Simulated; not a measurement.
# AlNi: Ni → B

Take AlNi in the CsCl type structure (space group Pm-3m, No. 221; a = 2.863 Å; non-magnetic) as the base.

One thing is altered: every Ni is replaced by B, then cell and atoms are relaxed.

Calculations: r2SCAN/PAW, spin-orbit coupling left out, earlier PAW set. Γ-centred 17×17×17 mesh, Fermi–Dirac width 0.05 eV, for the changed cell.

The volume per atom shrinks by 1.17 Å³ (11.74 Å³ → 10.57 Å³) and the density decreases by 3.09 g/cm³, from 6.06 g/cm³ to 2.97 g/cm³. The lattice parameter a drops by 0.098 Å to 2.765 Å and the space group remains Pm-3m (No. 221). The shortest interatomic distance shrinks by 0.085 Å, from 2.480 Å to 2.395 Å and the band gap is still zero.

Final structure:

```
CELL_PARAMETERS angstrom
      2.76512     0.00000     0.00000
      0.00000     2.76512     0.00000
      0.00000     0.00000     2.76512
ATOMIC_POSITIONS crystal
  Al 0.00000 0.00000 0.00000
  B  0.50000 0.50000 0.50000
```

Stability against distortions was not tested. As relaxed here, AlB is a hypothetical phase, not in the database extracts checked. Starting moments died away, wholly or in part, for the base; another magnetic solution may exist. All final runs are without spin polarisation.
